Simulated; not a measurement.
```
C
1.0
    0.00000     1.78579     1.76793
    1.78579     0.00000     1.76793
    1.78579     1.78579     0.00000
C
2
Direct
  0.00000   0.00000   0.00000
  0.25000   0.25000   0.25000
```

No spin polarisation.

Method: PBE/PAW, no spin-orbit coupling. k-mesh 16×16×16 (Γ-centred); smearing 0.05 eV (Fermi–Dirac).

Task: Estimate the band gap.

Result: 3.89 eV.

Task: Estimate the gap character.

Result: Indirect, Γ → Γ–M (71 % along).

The cells carry an imposed strain or load. Stability against distortions was not tested. The cell was made from C in the diamond structure (space group Fd-3m, No. 227) by this change: uniaxial strain ε_zz = −1.00 %.
